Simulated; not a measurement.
Base system: HgSe in the zinc blende structure (space group F-43m, No. 216; a = 6.133 Å).

The other end (x = 1) is TeSe in the zinc blende structure (space group F-43m, No. 216; a hypothetical phase, not in the database extracts checked): 36.47 Å³/atom, gap zero; this end may not be an ambient phase.

Computed with DFT with PBEsol, PAW potentials and a 420 eV plane-wave cutoff, without spin-orbit coupling.

Before the change:

* **Volume per atom**: 28.84 Å³

The change: a fraction x = 0.5 of the Hg sites is given to Te, ordered in a cell of 8 atoms (starting symmetry Cm) and fully relaxed.

Starting cell:

```yaml
crystal:
  lattice:
    - [0.00000, -3.19627, -3.19627]
    - [-3.19627, -3.19627, 6.39254]
    - [-6.39254, 3.19627, -3.19627]
  atoms:
    - { symbol: Se, position: [0.43750, 0.87500, 0.81250] }
    - { symbol: Se, position: [0.93750, 0.87500, 0.31250] }
    - { symbol: Se, position: [0.18750, 0.37500, 0.06250] }
    - { symbol: Se, position: [0.68750, 0.37500, 0.56250] }
    - { symbol: Hg, position: [0.00000, 0.00000, 0.00000] }
    - { symbol: Te, position: [0.50000, 0.00000, 0.50000] }
    - { symbol: Hg, position: [0.75000, 0.50000, 0.25000] }
    - { symbol: Te, position: [0.25000, 0.50000, 0.75000] }
```

### Question
Predict the new mixing energy.

### Answer
The mixing energy amounts to -0.04 eV/atom (to 0.01 eV only: unlike meshes or grids) (against an end that may be hypothetical).

### Question
What does the calculation give for the volume per atom after the change?

### Answer
The volume per atom increases by 3.87 Å³ to 32.71 Å³.

Each cell is one ordered arrangement of few atoms, which overstates ordering effects compared with a random alloy. Spin-orbit coupling, missing from the scalar runs, can matter with Hg and Te. Stability against distortions was not tested. All final runs are without spin polarisation. Under x(Te) = 0.5, 8 atoms, Cm the cell changed shape so far that it is another structure. The zero or small gap of HgTeSe2 and HgSe can change with the level of theory.
